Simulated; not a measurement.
For HgTe (P3₁21, No. 152, 6 atoms in the cell; start mp-358; a measured phase of this formula has another space group), PBE-D4 (plane waves, PAW) gives:

```
Property                          Result
------------------------------  --------
equilibrium lattice constant a   4.521 Å
lattice parameter c             10.245 Å
```

Problem. What does r²SCAN (plane waves, PAW) give for the same quantities?

Solution. 
- lattice constant a: 4.676 Å (rises by 3.4 %)
- lattice parameter c: 10.384 Å (goes up by 1.4 %)

Changes are worked out from the printed values.

Unless a cell is named, each level is at its own relaxed cell (PBE-D4 30.22, r²SCAN 32.76 Å³/atom).

Levels without +SOC leave out spin–orbit coupling, which shifts energies and cells of such heavy elements.

Caveats: the relaxation could not lower the start's symmetry, so the cell can be a saddle point above a distorted one (PBE-D4). The program's density-functional and Hartree–Fock values are scalar-relativistic unless marked +SOC, with PAW data made under PBE.

A start named mp-… is a Materials Project structure, which need not be a measured phase.
